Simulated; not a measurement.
The reference is TiC in the rock salt structure (space group Fm-3m, No. 225; a = 4.329 Å; relaxed with 0.1 eV smearing). Axes: x, y, z lie along the cube axes.

Computed with r2SCAN (PAW; 500 eV plane waves; no spin-orbit coupling), earlier PAW set.

Strains are applied to the cell and any free atomic positions relax; under stress the whole cell relaxes.

One change was made to it. Results:

The energy grows by 0.6 meV/atom; the volume per atom goes up by 0.04 Å³, from 10.14 Å³ to 10.18 Å³.

**Question.** Name the change that was made.
A) uniaxial strain ε_yy = −3.76 %
B) uniaxial stress, 3 GPa tension along x
C) isotropic strain +5.97 %

**Answer.** B, uniaxial stress, 3 GPa tension along x. For comparison, the energy relative to the base in the other runs: isotropic strain +5.97 % gives +0.224 eV/atom; uniaxial strain ε_yy = −3.76 % gives +27 meV/atom.

Stability under load was not tested beyond the relaxation. The final runs are not spin-polarised.
